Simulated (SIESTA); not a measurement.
Worked example: self-consistent single point of Be5Co (P1, 6 atoms in the cell) in SIESTA.

Level of theory: SIESTA with LDA PW92, numerical atomic orbitals DZP, PseudoDojo LDA standard norm-conserving potentials (rewritten from UPF to PSML).

The change in words: atoms moved at random. Reference geometry:
```yaml
crystal:
  lattice:
    - [0.00000, 2.88393, 2.88393]
    - [2.88393, 0.00000, 2.88393]
    - [2.88393, 2.88393, 0.00000]
  atoms:
    - { symbol: Be, position: [0.25000, 0.25000, 0.25000] }
    - { symbol: Be, position: [0.62557, 0.62557, 0.12329] }
    - { symbol: Be, position: [0.62557, 0.12329, 0.62557] }
    - { symbol: Be, position: [0.62557, 0.62557, 0.62557] }
    - { symbol: Be, position: [0.12329, 0.62557, 0.62557] }
    - { symbol: Co, position: [0.00000, 0.00000, 0.00000] }
```

Reference input (self-consistent single point, DFT, LDA PW92, numerical atomic orbitals DZP, PseudoDojo LDA standard norm-conserving potentials (rewritten from UPF to PSML)): XC.functional = LDA; XC.authors = PW92; potentials = PseudoDojo LDA standard; PAO.BasisSize = DZP; PAO.EnergyShift = 0.005 Ry; MeshCutoff = 300 Ry; kgrid.MonkhorstPack = 8 8 8; OccupationFunction = FD; ElectronicTemperature = 100 meV; PAO.Polarization.NonPerturbative = true; MaxSCFIterations = 150; SCF.Mixer.Method = Pulay. This run's input differs from it in these lines:

```diff
@@ -18,8 +18,8 @@
 %block AtomicCoordinatesAndAtomicSpecies
-     1.441962500    1.441962500    1.441962500  1
-     2.159656075    2.159656075    3.608193924  1
-     2.159656076    3.608193924    2.159656075  1
-     3.608193924    3.608193924    3.608193924  1
-     3.608193924    2.159656076    2.159656076  1
-     0.000000000    0.000000000    0.000000000  2
+     1.473394399    1.431799548    1.487733274  1
+     2.168904823    2.149614249    3.609390753  1
+     2.136936514    3.637099505    2.153798824  1
+     3.583643071    3.594829816    3.545067690  1
+     3.561543554    2.173002880    2.179751265  1
+     0.053243023   -0.008683498    0.001917810  2
 %endblock AtomicCoordinatesAndAtomicSpecies
```

The program printed (abridged):

```
        iscf     Eharris(eV)        E_KS(eV)     FreeEng(eV)     dDmax    Ef(eV) dHmax(eV)
   scf:    1    -5340.057413    -5847.205218    -5847.285009 19.698541-11.014345 89.520132
   scf:    2    -5700.320493    -5979.467535    -5979.543338 20.591122-16.705813 54.558773
   scf:    3    -6060.697878    -6028.749402    -6028.814937  1.666857-16.326347 21.305503
   scf:    4    -5923.513001    -6009.581842    -6009.734312  5.384448-13.828252 35.543523
   scf:    5    -6014.584949    -6035.780336    -6035.852618  4.832409-16.061958 11.937449
   [... 5 lines left out ...]
   scf:   11    -6039.079389    -6039.079260    -6039.172178  0.006758-15.644661  0.021618
   scf:   12    -6039.079140    -6039.079209    -6039.172188  0.002039-15.643604  0.006501
   scf:   13    -6039.079240    -6039.079225    -6039.172189  0.000500-15.643894  0.000051
   scf:   14    -6039.079225    -6039.079225    -6039.172189  0.000006-15.643892  0.000114
SCF Convergence by DM+H criterion
max |DM_out - DM_in|         :     0.0000055109
max |H_out - H_in|      (eV) :     0.0001141921
SCF cycle converged after 14 iterations

Using DM_out to compute the final energy and forces

siesta: E_KS(eV) =            -6039.0792

siesta: E_KS - E_eggbox =     -6039.0792

siesta: Atomic forces (eV/Ang):
     1   -0.192447    0.051096   -0.315370
     2   -0.352706    0.105527    0.107425
     3   -0.026338   -0.367103    0.097104
     4    0.604080    0.694416    1.019571
     5    0.616011   -0.606227   -0.855977
     6   -0.650118    0.119941   -0.051375
   Tot   -0.001519   -0.002349    0.001378
   Max    1.019571
   Res    0.485173    sqrt( Sum f_i^2 / 3N )
   Max    1.019571    constrained

   [... lines left out ...]
siesta: FreeEng =     -6039.172189
siesta: Cell volume =         47.971343 Ang**3
siesta:         -88.14638336       -146.52361169  kBar
   [... lines left out ...]
              0.174   1.690   1.692   1.694   1.696   1.696  -0.179  -0.180

             -0.144  -0.179  -0.146

mulliken: Qtot =       37.000

Mulliken Atomic Populations:
Atom #   charge [q] valence [e]  Species
     1     0.102829    3.897171  Be
     2    -0.238601    4.238601  Be
     3    -0.228411    4.228411  Be
     4    -0.235727    4.235727  Be
     5    -0.230855    4.230855  Be
     6     0.830765   16.169235  Co
 Total    -0.000000
```

The run converged in 14 iterations. Against the reference run the free energy rises by 17.9 meV/atom, the pressure goes from -9.22 to -8.81 GPa and the largest force goes from 0.017 to 1.374 eV/Å.

The starting cell comes from a database of computed structures (which also holds hypothetical and non-ambient phases and stackings), without a prior relaxation at this level. For this run, on top of that: atoms moved at random. Spin polarisation is off. Values carry the incompleteness of an atom-centred basis. With a pressure of about -9 GPa the cell is away from its equilibrium volume at this level. Forces in this geometry exceed 1 eV/Å.

Cost on one core of a shared machine: roughly 70 s.
